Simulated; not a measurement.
```yaml
crystal:
  lattice:
    - [4.00514, 0.00000, 0.00000]
    - [0.00000, 4.00514, 0.00000]
    - [0.00000, 0.00000, 35.39667]
  atoms:
    - { symbol: Be, position: [0.00000, 0.00000, 0.99891] }
    - { symbol: Te, position: [0.50000, 0.00000, 0.03900] }
    - { symbol: Be, position: [0.50000, 0.50000, 0.07888] }
    - { symbol: Te, position: [0.00000, 0.50000, 0.11888] }
    - { symbol: Be, position: [0.00000, 0.00000, 0.15886] }
    - { symbol: Te, position: [0.50000, 0.00000, 0.19884] }
    - { symbol: Be, position: [0.50000, 0.50000, 0.23882] }
    - { symbol: Te, position: [0.00000, 0.50000, 0.27881] }
    - { symbol: Be, position: [0.00000, 0.00000, 0.31879] }
    - { symbol: Te, position: [0.50000, 0.00000, 0.35876] }
    - { symbol: Be, position: [0.50000, 0.50000, 0.39876] }
    - { symbol: Te, position: [0.00000, 0.50000, 0.43864] }
    - { symbol: Be, position: [0.00000, 0.00000, 0.47874] }
    - { symbol: Se, position: [0.50000, 0.00000, 0.51225] }
    - { symbol: Mg, position: [0.50000, 0.50000, 0.55797] }
    - { symbol: Se, position: [0.00000, 0.50000, 0.60314] }
    - { symbol: Mg, position: [0.00000, 0.00000, 0.64837] }
    - { symbol: Se, position: [0.50000, 0.00000, 0.69359] }
    - { symbol: Mg, position: [0.50000, 0.50000, 0.73882] }
    - { symbol: Se, position: [0.00000, 0.50000, 0.78405] }
    - { symbol: Mg, position: [0.00000, 0.00000, 0.82928] }
    - { symbol: Se, position: [0.50000, 0.00000, 0.87451] }
    - { symbol: Mg, position: [0.50000, 0.50000, 0.91968] }
    - { symbol: Se, position: [0.00000, 0.50000, 0.96539] }
```

Levels used, each named beside its values: PBE (plane waves to 420 eV, PAW); HSE06 (plane waves to 420 eV, PAW). Geometries and values that name no level are of the first. No spin–orbit coupling; with elements this heavy it can move edges by tenths of an eV. Its k-point mesh 6×6×1, Fermi–Dirac width 0.01 eV. HSE06 ran on meshes of its own (4×4×1, 5×5×4, 5×5×3); its edges and gaps are taken over the mesh and over extra points off it, mostly where PBE has its edges.

Q: This cell holds two materials in layers. Name them, and give its gap and band alignment.

A: A (001) superlattice of 6 double layers of BeTe and 6 of MgSe (both in the zinc blende type), in-plane lattice that of BeTe; the first cation plane of MgSe is replaced by that of BeTe, so both interfaces are alike; the cell holds Be7Te6Se6Mg5 (MgSe held in this type, which need not be the stable form). Offsets are the edge of MgSe less that of BeTe.
The strain of bulk MgSe held on this lattice, in plane and along the normal comes out as -5.52 %, then +6.79 % and the PBE gap of the superlattice over the mesh and listed points off it comes out as 1.75 eV. The HSE06 gap of the superlattice over the mesh and listed points off it is 2.51 eV and the valence offset, MgSe less BeTe (PBE) is -1.26 eV. The valence offset, MgSe less BeTe (HSE06 edges on the PBE line-up) comes out as -1.45 eV, the conduction offset, MgSe less BeTe (HSE06 edges on the PBE line-up) is -0.68 eV and the alignment (HSE06 edges on the PBE line-up) is type II (staggered). The valence offset with the HSE06 line-up comes out as -1.48 eV and the conduction offset with the HSE06 line-up comes out as -0.71 eV.
